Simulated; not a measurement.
The slab is C(111) 1x1 surface, 12 top atoms, 3 bilayers, bottom bilayer H-capped and fixed, every top atom capped by H; cell 7.5 x 8.7 Å; about 5 Å thick over the host's atoms, 36 atoms held. Method: PBE-D3(BJ) (plane waves to 420 eV, PAW). Sampling: 2x1x1 k points. The slab states were run without spin polarisation. No spin-orbit coupling. A thicker slab, a larger cell or a denser mesh can move such energies by a tenth of an eV or more. No zero-point or entropy terms are included. Each state was relaxed from one prepared geometry.

End state of this step: SnCl4 exchanges a ligand with a surface C-H group and HCl forms. Atoms near the product:

```
atom    x (Å)  y (Å)   z (Å)
------  -----  -----  ------
H(14)   7.544  8.706   7.818
H(62)   4.775  6.978  10.456
H(63)   3.792  6.561   7.813
H(78)   5.032  8.706   7.817
H(94)   5.070  4.355   7.813
H(95)   6.288  6.530   7.812
Sn(a0)  2.515  4.351   9.062
Cl(a1)  6.028  7.346  10.427
Cl(a2)  2.533  6.479  10.191
Cl(a3)  4.346  3.329  10.170
Cl(a4)  0.681  3.343  10.173
```

**Question.** What energy does it take to move HCl into the gas, one a cell, with the surface relaxed behind it, and what are its closest contacts before it leaves?

**Answer.** 0.35 eV. Its closest contacts to the rest of the cell: H(62)...Cl(a2) 2.31 Å, Cl(a1)...H(95) 2.75 Å, H(62)...H(63) 2.85 Å.
